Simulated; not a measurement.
A structure of Y2O3 (bixbyite start, 40-atom cell) (held in this type by symmetry, stable or not) off equilibrium:

```xyz
40
Lattice="-5.3039 5.3039 5.3039 5.3039 -5.3039 5.3039 5.3039 5.3039 -5.3039" Properties=species:S:1:pos:R:3 pbc="T T T"
Y      5.3039     2.6519     0.3609
Y      0.0000     2.6519     4.9430
Y      5.3039    -2.6519     4.9430
Y      0.0000     7.9559     0.3609
Y      0.3609     5.3039     2.6519
Y      4.9430     0.0000     2.6519
Y      4.9430     5.3039    -2.6519
Y      0.3609     0.0000     7.9559
Y      2.6520     0.3609     5.3039
Y      2.6519     4.9430     0.0000
Y     -2.6519     4.9430     5.3039
Y      7.9559     0.3609     0.0000
Y      2.6520    -2.6520     2.6520
Y      2.6520     2.6520    -2.6520
Y      2.6520     2.6520     2.6520
Y     -2.6520     2.6520     2.6520
O      4.1372     1.6416     4.0537
O      1.1667     3.6623     1.2502
O      6.4707     3.6623     4.0537
O     -1.1667     1.6416     1.2502
O     -1.1667     3.6624     6.5541
O      6.4707     1.6416    -1.2502
O      1.1668     1.6416     6.5541
O      4.1372     3.6623    -1.2502
O      4.0537     4.1372     1.6416
O      1.2502     1.1667     3.6623
O      4.0537     6.4707     3.6624
O      1.2502    -1.1667     1.6416
O      6.5541    -1.1667     3.6623
O     -1.2502     6.4707     1.6416
O      6.5541     1.1667     1.6416
O     -1.2502     4.1372     3.6623
O      1.6416     4.0537     4.1372
O      3.6623     1.2502     1.1667
O      3.6623     4.0537     6.4707
O      1.6416     1.2502    -1.1667
O      3.6624     6.5541    -1.1667
O      1.6416    -1.2502     6.4707
O      1.6416     6.5541     1.1668
O      3.6624    -1.2502     4.1372
```

Computed with PBE (plane waves to 420 eV, PAW). Spin–orbit coupling is left out. Its k-point mesh 3×3×3, Fermi–Dirac width 0.01 eV.

Question: What forces act on the atoms (eV/Å, in the order given), and what is the pressure?

Answer: 
```json
[
 {"atom": "Y1", "Fx": "0.000", "Fy": "0.000", "Fz": "0.103"},
 {"atom": "Y2", "Fx": "0.000", "Fy": "0.000", "Fz": "-0.103"},
 {"atom": "Y3", "Fx": "0.000", "Fy": "0.000", "Fz": "-0.103"},
 {"atom": "Y4", "Fx": "0.000", "Fy": "0.000", "Fz": "0.103"},
 {"atom": "Y5", "Fx": "0.103", "Fy": "0.000", "Fz": "0.000"},
 {"atom": "Y6", "Fx": "-0.103", "Fy": "0.000", "Fz": "0.000"},
 {"atom": "Y7", "Fx": "-0.103", "Fy": "0.000", "Fz": "0.000"},
 {"atom": "Y8", "Fx": "0.103", "Fy": "0.000", "Fz": "0.000"},
 {"atom": "Y9", "Fx": "0.000", "Fy": "0.103", "Fz": "0.000"},
 {"atom": "Y10", "Fx": "0.000", "Fy": "-0.103", "Fz": "0.000"},
 {"atom": "Y11", "Fx": "0.000", "Fy": "-0.103", "Fz": "0.000"},
 {"atom": "Y12", "Fx": "0.000", "Fy": "0.103", "Fz": "0.000"},
 {"atom": "Y13", "Fx": "0.000", "Fy": "0.000", "Fz": "0.000"},
 {"atom": "Y14", "Fx": "0.000", "Fy": "0.000", "Fz": "0.000"},
 {"atom": "Y15", "Fx": "0.000", "Fy": "0.000", "Fz": "0.000"},
 {"atom": "Y16", "Fx": "0.000", "Fy": "0.000", "Fz": "0.000"},
 {"atom": "O17", "Fx": "0.014", "Fy": "-0.233", "Fz": "-0.150"},
 {"atom": "O18", "Fx": "-0.014", "Fy": "0.233", "Fz": "0.150"},
 {"atom": "O19", "Fx": "-0.014", "Fy": "0.233", "Fz": "-0.150"},
 {"atom": "O20", "Fx": "0.014", "Fy": "-0.233", "Fz": "0.150"},
 {"atom": "O21", "Fx": "0.014", "Fy": "0.233", "Fz": "0.150"},
 {"atom": "O22", "Fx": "-0.014", "Fy": "-0.233", "Fz": "-0.150"},
 {"atom": "O23", "Fx": "-0.014", "Fy": "-0.233", "Fz": "0.150"},
 {"atom": "O24", "Fx": "0.014", "Fy": "0.233", "Fz": "-0.150"},
 {"atom": "O25", "Fx": "-0.150", "Fy": "0.014", "Fz": "-0.233"},
 {"atom": "O26", "Fx": "0.150", "Fy": "-0.014", "Fz": "0.233"},
 {"atom": "O27", "Fx": "-0.150", "Fy": "-0.014", "Fz": "0.233"},
 {"atom": "O28", "Fx": "0.150", "Fy": "0.014", "Fz": "-0.233"},
 {"atom": "O29", "Fx": "0.150", "Fy": "0.014", "Fz": "0.233"},
 {"atom": "O30", "Fx": "-0.150", "Fy": "-0.014", "Fz": "-0.233"},
 {"atom": "O31", "Fx": "0.150", "Fy": "-0.014", "Fz": "-0.233"},
 {"atom": "O32", "Fx": "-0.150", "Fy": "0.014", "Fz": "0.233"},
 {"atom": "O33", "Fx": "-0.233", "Fy": "-0.150", "Fz": "0.014"},
 {"atom": "O34", "Fx": "0.233", "Fy": "0.150", "Fz": "-0.014"},
 {"atom": "O35", "Fx": "0.233", "Fy": "-0.150", "Fz": "-0.014"},
 {"atom": "O36", "Fx": "-0.233", "Fy": "0.150", "Fz": "0.014"},
 {"atom": "O37", "Fx": "0.233", "Fy": "0.150", "Fz": "0.014"},
 {"atom": "O38", "Fx": "-0.233", "Fy": "-0.150", "Fz": "-0.014"},
 {"atom": "O39", "Fx": "-0.233", "Fy": "0.150", "Fz": "-0.014"},
 {"atom": "O40", "Fx": "0.233", "Fy": "-0.150", "Fz": "0.014"}
]
```

Pressure: 2.11 GPa.
